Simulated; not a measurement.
Start of a relaxation of (In,Cd)(P,S) alloy cell CdInPS (zinc blende start), prepared with a machine-learned potential:

```
CELL_PARAMETERS angstrom
      0.00076     5.95729     5.95548
      5.95609     0.00046     5.95578
      5.95534     5.95684     0.00122
ATOMIC_POSITIONS crystal
  Cd 0.00977 0.00416 0.99133
  In 0.00207 0.01045 0.49579
  Cd 0.99927 0.49173 0.00685
  Cd 0.00567 0.48796 0.50088
  In 0.49306 0.00104 0.99945
  Cd 0.48876 0.00810 0.50672
  In 0.49576 0.50314 0.00562
  In 0.50259 0.49437 0.49710
  P  0.12496 0.12339 0.12720
  P  0.12334 0.12456 0.62481
  S  0.13284 0.62195 0.12240
  S  0.12867 0.62819 0.62137
  S  0.62090 0.12987 0.12049
  P  0.62733 0.12443 0.62576
  P  0.62278 0.62598 0.12521
  S  0.62222 0.62068 0.62901
```

Level of theory: PBE (plane waves to 420 eV, PAW). No spin–orbit coupling. Its k-point mesh 4×4×4, Fermi–Dirac width 0.01 eV.

Held fixed: nothing of the cell; free forces relaxed under 0.03 eV/Å.

What does it relax into, and how much energy is released?

The energy falls by 0.054 eV, and the end has space group P1.

```
CELL_PARAMETERS angstrom
     -0.00500     6.00130     5.95709
      5.93558     0.00555     5.94654
      5.93605     5.99122     0.00508
ATOMIC_POSITIONS crystal
  Cd 0.00860 0.00649 0.99106
  In 0.00347 0.01352 0.49441
  Cd 0.00289 0.48892 0.00494
  Cd 0.00916 0.48221 0.50357
  In 0.48596 0.00666 0.99796
  Cd 0.48543 0.01124 0.50643
  In 0.49771 0.50423 0.00706
  In 0.50339 0.48982 0.49698
  P  0.12142 0.12280 0.12808
  P  0.12406 0.11946 0.62862
  S  0.13068 0.62337 0.12284
  S  0.12901 0.62993 0.62046
  S  0.61994 0.13067 0.11968
  P  0.62952 0.11867 0.62576
  P  0.62896 0.63098 0.12271
  S  0.61982 0.62102 0.62943
```
